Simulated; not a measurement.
The reference is CdI₂ in the CdI2 type structure (space group P-3m1, No. 164; a = 4.2420 Å, c = 6.8251 Å; layered, stacked along the Cartesian z axis).

One thing is altered: a free-standing slab of 3 layers (9 atoms, 3 a layer) is cut normal to the stacking axis, with 15 Å of vacuum and the in-plane cell relaxed.

Levels (PAW): PBE-D3(BJ) (420 eV, no SOC); HSE06 (420 eV, no spin-orbit coupling).

The geometry is relaxed with PBE-D3(BJ).

| Property | Value |
|---|---|
| PBE-D3(BJ) band gap | 2.34 eV |

Task: What does HSE06 give at this geometry for the band gap?

Result: The band gap grows by 0.96 eV, from 2.34 eV to 3.30 eV.

Single points use the geometry relaxed with PBE-D3(BJ). HSE06 was sampled on its mesh, a few special points and the semilocal edge points, so its gap is an upper bound. Spin-orbit coupling, missing from the scalar runs, can matter with I. Stability against distortions was not tested.
